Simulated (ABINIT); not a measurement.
σxx against uniaxial strain in rock-salt SrO (space group 225): C11 (ABINIT, PBE)

```yaml
crystal:
  lattice:
    - [0.00000, 2.59568, 2.59568]
    - [2.55675, 0.00000, 2.59568]
    - [2.55675, 2.59568, 0.00000]
  atoms:
    - { symbol: Sr, position: [0.00000, 0.00000, 0.00000] }
    - { symbol: O, position: [0.50000, 0.50000, 0.50000] }
```

Computed with PBE, norm-conserving pseudopotentials (PseudoDojo nc-sr-05 PBE standard) (plane waves; ABINIT). Settings: pseudos = [Sr.upf, O.upf]; ecut = 55 Ha; ixc = 11; occopt = 3; tsmear = 0.01 eV; ngkpt = 12 12 12; nshiftk = 1; shiftk = 0 0 0; potentials = PseudoDojo nc-sr-05 PBE standard; nband = 13; kptopt = 1; nstep = 60; toldfe = 1e-09 Ha. The cell above is the first row's. The rows stretch one cube axis (x) by the strain ε and hold the other two. Stress is positive in tension. In all rows fractional positions and the k mesh are held.

| ε (%) | σxx (GPa) |
|---|---|
| -1.5 | ? |
| -1.0 | -1.71 |
| -0.5 | -0.82 |
| 0.0 | 0.00 |
| 0.5 | 0.78 |
| 1.0 | 1.51 |
| 1.5 | 2.19 |
| 2.0 | 2.82 |

Fit σxx of the 7 rows that show it with a parabola. Least squares gives σxx = 0.002 + 1.6086·ε - 0.1000·ε². Residuals (row less fit): -0.003, 0.007, -0.002, -0.001, -0.001, 0.000, 0.001; standard error 0.004 (degrees of freedom: 4). The slope at ε = 0, 1.6086 GPa per cent, gives C11 ≈ 100 × 1.6086 = 161 GPa, for the static lattice.

Estimate the missing σxx (ε = -1.5); what did the run itself give?

σxx = 0.002 + 1.6086 × (-1.5) - 0.1000 × (-1.5)² = -2.636 GPa. The calculation gives -2.65 GPa, 0.014 GPa below the prediction (0.3 % of the range of σxx in the table). The row lies outside the fitted rows, so this is an extrapolation. From the scatter of the fitted rows alone, a prediction at this place has a standard error of 0.008 GPa, so the miss is 1.8 times that.

Carrying the step between the two nearest rows on in a straight line would have given -2.60, off by 0.05; series whose last step already gives the withheld value aren't shown. The reference cell has the volume at which an earlier scan in this program and functional put its minimum by a fit. The runs keep the symmetry of the cell, so they don't test it for distortions. The unstrained cell stands at a pressure of 0.00 GPa, and the constants belong to that pressure. By symmetry this strain leaves no force on the atoms; the largest in the rows is 0.000 eV/Å. Cutoffs and mesh are single choices, not tested for convergence of this quantity. Series with a scatter that would blur these digits, or in which a gap closes, are not shown. Strain series were run only where this level's volume lies within 10 % of a first guess from the measured size.
